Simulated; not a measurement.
Start of a relaxation of (Al,In)As alloy cell AlInAs2 (zinc blende start), prepared with a machine-learned potential:

```xyz
32
Lattice="-5.9559 5.9554 5.9540 5.9546 -5.9561 5.9534 5.9555 5.9556 -5.9547" Properties=species:S:1:pos:R:3 pbc="T T T"
Al     5.9453     2.9706    -2.9658
In     5.9559     0.0172     0.0157
Al     5.9696    -2.9659     2.9687
Al     2.9858     5.9471    -2.9893
In    -0.0036    -0.0166     0.0001
In     2.9734     2.9695     0.0244
Al     2.9829     0.0145     2.9864
Al     5.9656     2.9935     2.9705
In     2.9724    -2.9767     5.9279
In    -0.0026     5.9396    -0.0027
Al    -0.0056     2.9781     2.9886
Al     2.9821     5.9709     2.9889
In    -0.0088     0.0027     5.9523
In     2.9638     2.9746     5.9284
Al    -2.9768     5.9508     2.9668
In    -2.9772     2.9697     5.9794
As     1.4783    -1.4794     4.3016
As     7.4586     1.5019     1.6444
As     1.5071     4.4635    -1.6388
As    -1.5013     1.4903     4.3136
As     1.4711     1.4800     1.6518
As     4.4601     4.4761     1.6488
As     4.4853     1.4970     4.3074
As    -4.4493     4.4625     4.3194
As    -1.4936     4.4532     1.6392
As     1.4729     7.4343     1.6513
As     1.4740     4.4846     4.3093
As     4.4890    -4.4589     4.3059
As     1.4934     1.4899     7.5915
As     4.4615     4.4447    -4.3181
As     4.4527     1.4838    -1.6363
As     4.4663    -1.4784     1.6504
```

All values below come from PBE (plane waves to 420 eV, PAW). Scalar-relativistic, without spin–orbit coupling. Its k-point mesh 3×3×3, Fermi–Dirac width 0.01 eV.

Held fixed: nothing of the cell; free forces relaxed under 0.03 eV/Å.

Question: What does it relax into, and how much energy is released?

Answer: The energy falls by 0.062 eV, and the end has space group P-4m2.

```xyz
32
Lattice="-5.9431 5.9418 5.9549 5.9415 -5.9428 5.9544 5.9428 5.9426 -5.9560" Properties=species:S:1:pos:R:3 pbc="T T T"
Al     5.9428     2.9726    -2.9768
In     5.9416    -0.0002     0.0007
Al     5.9418    -2.9705     2.9785
Al     2.9716     5.9436    -2.9767
In    -0.0002     0.0005     0.0019
In     2.9701     2.9712     0.0002
Al     2.9711     0.0005     2.9783
Al     5.9417     2.9715     2.9779
In     2.9698    -2.9716     5.9562
In    -0.0004     5.9428     0.0014
Al    -0.0001     2.9722     2.9787
Al     2.9713     5.9427     2.9777
In    -0.0013    -0.0004     5.9565
In     2.9697     2.9706     5.9557
Al    -2.9713     5.9432     2.9787
In    -2.9728     2.9711     5.9556
As     1.4854    -1.4847     4.3371
As     7.4270     1.4859     1.6198
As     1.4855     4.4583    -1.6185
As    -1.4856     1.4865     4.3371
As     1.4855     1.4864     1.6207
As     4.4560     4.4565     1.6196
As     4.4561     1.4859     4.3364
As    -4.4574     4.4579     4.3369
As    -1.4860     4.4575     1.6206
As     1.4855     7.4287     1.6202
As     1.4855     4.4574     4.3364
As     4.4563    -4.4563     4.3370
As     1.4842     1.4857     7.5755
As     4.4569     4.4580    -4.3348
As     4.4573     1.4869    -1.6186
As     4.4560    -1.4856     1.6202
```
